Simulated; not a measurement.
Where the default PAW files enter, the runs use the earlier of the program's two default sets.

Here is the system:

```
CELL_PARAMETERS angstrom
      3.99872     0.00000     0.00000
      0.00000     4.26329     0.00000
      0.00000     0.00000    11.14949
ATOMIC_POSITIONS crystal
  Sn 0.75000 0.61255 0.61833
  Sn 0.25000 0.38745 0.38167
  Sn 0.25000 0.11255 0.88167
  Sn 0.75000 0.88745 0.11833
  S  0.75000 0.97478 0.35298
  S  0.25000 0.02522 0.64702
  S  0.25000 0.47478 0.14702
  S  0.75000 0.52522 0.85298
```

Space group of this cell: Pnma. The cell was relaxed by PBE-D3(BJ); by r2SCAN its mean pressure is 1.2 GPa.

Transport runs along the normal of the first two printed cell vectors.

The gap is the functional's own. No spin-orbit coupling. Mid-gap values are those at the computed energy nearest the middle.

### Question
Predict the band gap and the smallest decay constant κ at mid-gap from r2SCAN.

### Answer
Gap 0.95 eV on a 8×8×4 mesh; κ = 0.090 1/Å, at the zone centre.
